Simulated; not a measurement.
## NaCl (rock salt type) under epitaxial strain on (001)

In-plane vectors held, the normal and the atoms relaxed at PBE; strains carry about 0.1 % of mesh error. Materials are held in the type named, stable or not.

Levels used, each named beside its values: PBE (plane waves to 420 eV, PAW); HSE06 (plane waves to 420 eV, PAW); HSE06 with spin-orbit coupling (plane waves to 420 eV, PAW). Geometries and values that name no level are of the first. Values not marked SOC have no spin–orbit coupling; PBE gaps are too small against experiment. HSE06 ran on meshes of its own (5×5×4, 4×4×3); its edges and gaps are taken over the mesh and over extra points off it, mostly where PBE has its edges.

```csv
in-plane lattice of (rock salt type),strain a1 (%),strain a2 (%),strain along the normal (%),PBE gap (eV),HSE06 gap (eV),HSE06+SOC gap (eV)
MgSe,-3.33,-3.33,+1.76,5.17,6.54,6.51
LiBr,-3.29,-3.29,+1.74,5.17,6.54,6.51
BaO,-2.17,-2.17,+1.10,5.10,6.48,6.44
CdSe,+0.68,+0.68,-0.38,4.95,6.32,–
```
